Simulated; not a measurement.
Starting structure for the (111) surface of C54 TiSi2 in its 1x1 cell (cut with top plane Ti, bottom plane Ti), outermost plane spacing 0.33 Å in the ideal cut.

```xyz
18
Lattice="4.7827 0.0000 0.0000 1.2079 4.7582 0.0000 0.0000 0.0000 26.5000" Properties=species:S:1:pos:R:3 pbc="T T T"
Ti     4.7827     3.8507     8.1093
Si     4.8005     1.3138     8.4345
Si     2.4092     3.2392     9.3691
Si     2.3491     0.7220     9.6535
Si     4.7404     2.6474    10.5882
Ti     4.7583     0.1104    10.9133
Ti     2.3669     2.0358    11.8480
Si     3.5926     4.2571    12.1731
Si     4.7761     1.4242    13.1078
Si     1.1412     3.6653    13.3922
Si     2.3247     0.8325    14.3269
Ti     3.5504     3.0537    14.6520
Ti     4.7339     0.2209    15.5867
Si     1.1769     2.4422    15.9118
Si     3.5682     4.3675    16.8465
Si     3.5082     1.8504    17.1309
Si     1.1168     3.7757    18.0655
Ti     1.1347     1.2388    18.3907
```

Calculation: PBE (plane waves to 420 eV, PAW).

Model: 18-atom slab, Si12Ti6, 10.3 Å thick at the start (thin: gaps and levels are the slab's own), 8x8x1 mesh, Fermi-Dirac 0.1 eV, dipole correction, all atoms relaxed; symmetry of the start imposed; no spin, no spin-orbit, no U.

Problem. Which atoms move most when this structure relaxes, how far, and what energy is gained?

Solution. the energy falls by 0.38 eV. Moves over a fifth of the largest (Å, atoms counted from 1):

| atom | Δx | Δy | Δz |
|---|---|---|---|
| Si3 | 0.02 | -0.03 | -0.21 |
| Si16 | -0.02 | 0.03 | 0.21 |
| Ti1 | 0.06 | 0.00 | 0.13 |
| Ti18 | -0.06 | 0.00 | -0.13 |
| Si2 | 0.02 | 0.01 | 0.11 |
| Si17 | -0.02 | -0.01 | -0.11 |
| Si4 | 0.03 | -0.04 | 0.05 |
| Si15 | -0.03 | 0.04 | -0.05 |

Path of the relaxation:

| step | E − E_final (eV) | largest force component (eV/Å) |
|---|---|---|
| 1 | 0.377 | 1.078 |
| 2 | 0.091 | 0.547 |
| 3 | 0.016 | 0.141 |
| 4 | 0.001 | 0.031 |
| 5 | 0.000 | 0.013 |
